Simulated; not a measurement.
**ZnCl₂ (space group P4_2/nmc, No. 137; layered, stacked along the Cartesian z axis)**

```xyz
6
Lattice="3.6799 0.0000 0.0000 0.0000 3.6799 0.0000 0.0000 0.0000 10.7514" Properties=species:S:1:pos:R:3 pbc="T T T"
Zn     0.0000     0.0000     0.0000
Zn     1.8400     1.8400     5.3757
Cl     1.8400     0.0000     1.3624
Cl     1.8400     0.0000     6.7381
Cl     0.0000     1.8400     4.0134
Cl     0.0000     1.8400     9.3891
```

All numbers come from PBE-D3(BJ)/PAW, without spin-orbit coupling, earlier PAW set. Γ-centred 9×9×3 mesh, Fermi–Dirac width 0.05 eV.

```json
{
 "volume_per_atom": "24.27 Å³",
 "density": "3.11 g/cm³",
 "band_gap": "3.80 eV, direct at Γ",
 "electron_mass": "0.42 mₑ along c, 0.37 mₑ across",
 "total_energy": "-1827.351 eV/atom (σ→0; compares only within this code and set-up)"
}
```

Masses are band curvatures over ±0.01 Å⁻¹ around the edge. Stability against distortions was not tested.
